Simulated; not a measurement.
A periodic model of liquid or glassy (it is in mid-quench) hafnia (Hf18O36): The frame is taken from the quench, at a set temperature of 2392 K (mean kinetic temperature of the ramp that ends there 2713 K), run with the CHGNet potential and a short-range wall. O atoms were pushed apart under 1.9 Å during the dynamics, to hinder bonds among them. The volume is set by the preparation, not predicted. It is a model cell: composition and starting density were chosen by hand, and all elements were melted together. The stretch lasted under a few ps.

```
CELL_PARAMETERS angstrom
      8.99556     0.00000     0.00000
      0.00000     8.99556     0.00000
      0.00000     0.00000     8.99556
ATOMIC_POSITIONS crystal
  Hf 0.51997 0.01496 0.47353
  Hf 0.97400 0.23011 0.98569
  Hf 0.97779 0.73113 0.64752
  Hf 0.42117 0.07597 0.08081
  Hf 0.66039 0.82484 0.80856
  Hf 0.58479 0.58069 0.57441
  Hf 0.93407 0.59534 0.31150
  Hf 0.28272 0.32924 0.39088
  Hf 0.35328 0.44129 0.06337
  Hf 0.25761 0.49500 0.73795
  Hf 0.11543 0.80539 0.98202
  Hf 0.92234 0.34499 0.62896
  Hf 0.26305 0.11137 0.68998
  Hf 0.58572 0.77145 0.20288
  Hf 0.58624 0.24610 0.81436
  Hf 0.68389 0.30091 0.27276
  Hf 0.04636 0.06423 0.33302
  Hf 0.25343 0.73434 0.42752
  O  0.46505 0.33992 0.27982
  O  0.98462 0.87507 0.48556
  O  0.25287 0.61292 0.95018
  O  0.56314 0.58103 0.78600
  O  0.05626 0.54747 0.49121
  O  0.60566 0.24710 0.02838
  O  0.66314 0.05994 0.72124
  O  0.12933 0.78303 0.26810
  O  0.74242 0.46310 0.36619
  O  0.79363 0.73315 0.25767
  O  0.03504 0.50377 0.78137
  O  0.87136 0.22667 0.79265
  O  0.48994 0.97630 0.27303
  O  0.26833 0.91348 0.03627
  O  0.69206 0.39345 0.66883
  O  0.90177 0.82056 0.84826
  O  0.58394 0.83710 0.62136
  O  0.79019 0.63884 0.60392
  O  0.29377 0.96518 0.47685
  O  0.92415 0.43578 0.13366
  O  0.10835 0.05686 0.84885
  O  0.18964 0.29159 0.95892
  O  0.98698 0.21845 0.46860
  O  0.17785 0.30876 0.60577
  O  0.55209 0.87947 0.01502
  O  0.70736 0.11868 0.38103
  O  0.19545 0.45808 0.24049
  O  0.21758 0.14765 0.23862
  O  0.48293 0.76812 0.40866
  O  0.42150 0.40378 0.86785
  O  0.94810 0.06514 0.12966
  O  0.47047 0.59886 0.16523
  O  0.22002 0.71335 0.68454
  O  0.37539 0.54902 0.49139
  O  0.39130 0.10745 0.85457
  O  0.41091 0.21238 0.56751
```

These are PBE, scalar-relativistic without spin-orbit coupling (plane waves to 420 eV, PAW) values and carry that method's errors. Sampling: the zone centre alone; Fermi-Dirac width 0.1 eV; no spin polarisation.

Problem. What static pressure (without the ions' kinetic part) does the frame have on this sampling and cutoff?

Solution. 4.85 GPa

Problem. Give the DFT forces beside those of the CHGNet potential, and the mean absolute difference of the components.

Solution. 
```csv
atom,Fx,Fy,Fz,Fx CHGNet,Fy CHGNet,Fz CHGNet
Hf1,2.48,-1.06,4.66,1.77,-1.04,4.23
Hf2,3.51,1.32,0.11,3.37,1.21,0.05
Hf3,1.21,-0.51,1.13,1.22,-0.55,1.09
Hf4,-1.87,-1.66,-0.18,-2.12,-1.58,-0.28
Hf5,1.48,0.47,2.07,1.65,0.29,2.71
Hf6,0.44,0.43,0.36,0.28,0.29,-0.27
Hf7,2.24,-3.94,-2.56,2.18,-3.67,-2.68
Hf8,-2.28,1.50,0.55,-1.94,1.41,0.48
Hf9,-2.43,2.03,2.33,-2.37,1.86,2.64
Hf10,-1.82,1.51,0.80,-1.61,1.37,0.77
Hf11,-1.49,-1.80,-1.00,-1.44,-2.64,-1.16
Hf12,-0.55,4.06,1.11,-0.19,3.74,1.03
Hf13,-5.10,-2.37,0.88,-4.96,-2.06,0.83
Hf14,-0.74,-0.55,1.55,-0.45,-0.79,1.98
Hf15,1.74,0.14,-3.53,1.46,0.69,-3.52
Hf16,-0.38,-3.75,-4.73,-0.72,-3.70,-4.77
Hf17,-1.88,-4.25,0.12,-1.62,-3.66,0.23
Hf18,1.99,0.21,3.18,2.52,0.52,3.42
O19,1.23,-1.52,-1.36,1.45,-1.55,-1.10
O20,0.81,0.59,0.08,0.58,0.62,0.22
O21,-1.31,0.80,0.53,-1.54,0.89,0.48
O22,-0.04,4.92,0.01,-0.07,5.21,0.33
O23,-0.17,1.18,0.25,-0.40,1.39,0.28
O24,0.11,-1.12,3.05,0.10,-1.04,2.91
O25,-1.00,-0.52,1.19,-1.21,-0.81,1.03
O26,-2.36,-0.40,-3.90,-2.20,-0.40,-3.61
O27,1.62,4.28,3.92,1.48,4.36,3.81
O28,-1.78,2.56,-1.24,-1.78,2.32,-0.92
O29,-0.90,-0.58,-1.23,-0.80,-0.67,-1.34
O30,-0.28,-0.58,1.93,0.04,-0.43,2.06
O31,-0.36,1.52,-5.47,-0.24,1.57,-5.59
O32,3.11,2.36,1.51,3.30,2.80,1.63
O33,-0.06,-2.06,-1.49,0.08,-2.50,-1.60
O34,-0.53,-0.78,-0.08,-0.91,-0.80,-0.58
O35,-1.36,-0.52,-1.90,-1.20,-0.60,-1.51
O36,2.15,1.42,-0.50,2.15,1.53,-0.45
O37,-1.73,0.59,1.97,-1.89,0.60,2.12
O38,-1.21,-1.28,0.33,-1.16,-1.23,0.51
O39,-0.61,-1.36,-1.10,-0.79,-0.87,-0.99
O40,-0.49,0.97,1.10,-0.79,0.72,0.69
O41,-0.22,-1.10,-2.59,-0.46,-1.12,-2.12
O42,0.18,0.77,2.14,0.27,0.67,2.05
O43,0.92,1.26,-2.16,0.99,1.38,-2.58
O44,-0.41,0.31,0.65,-0.46,0.23,0.55
O45,0.30,0.31,0.40,0.26,0.31,0.46
O46,2.46,0.96,0.38,2.58,0.90,0.33
O47,0.39,-0.58,-1.01,0.45,-0.72,-0.99
O48,0.24,-2.09,-2.66,0.03,-2.18,-2.45
O49,-0.37,0.01,1.00,-0.28,0.10,0.84
O50,0.93,0.08,-0.64,0.82,0.03,-0.88
O51,-0.93,1.47,-1.19,-0.82,1.26,-1.37
O52,-1.88,-3.44,1.30,-1.92,-3.83,1.28
O53,3.07,-0.02,1.36,3.27,0.18,1.39
O54,3.96,-0.17,-1.44,4.04,0.02,-1.71
```
(forces in eV/Å)
Mean absolute difference 0.180 eV/Å against an r.m.s. DFT component of 1.87 eV/Å.
